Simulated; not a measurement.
Base system: Mg$_{2}$Sn (space group Fm-3m, No. 225).

```yaml
crystal:
  lattice:
    - [0.00000, 3.38086, 3.38086]
    - [3.38086, 0.00000, 3.38086]
    - [3.38086, 3.38086, 0.00000]
  atoms:
    - { symbol: Sn, position: [0.00000, 0.00000, 0.00000] }
    - { symbol: Mg, position: [0.25000, 0.25000, 0.25000] }
    - { symbol: Mg, position: [0.75000, 0.75000, 0.75000] }
```

Calculations: r2SCAN (plane waves to 500 eV, PAW, scalar-relativistic without spin-orbit coupling).

For the base:

```
Item                               Result
-------------  --------------------------
Hole mass      0.12, 0.24, 0.24 mₑ (at Γ)
Gap character             indirect, Γ → X
```

Perturbation: cell and atoms relaxed at a pressure of 4.2 GPa.

How does this affect the hole mass and gap character?

The hole mass (degenerate bands, along [100]) changes from 0.12, 0.24, 0.24 mₑ (at Γ) to 0.14, 0.24, 0.24 mₑ (at Γ); the gap character is still indirect, Γ → X.

Load acts through the strain it causes; cell and atoms are relaxed under it. Effective masses come from finite differences of ±0.01 Å⁻¹. No phonon test of stability was made.

The program is a code for electronic structure.
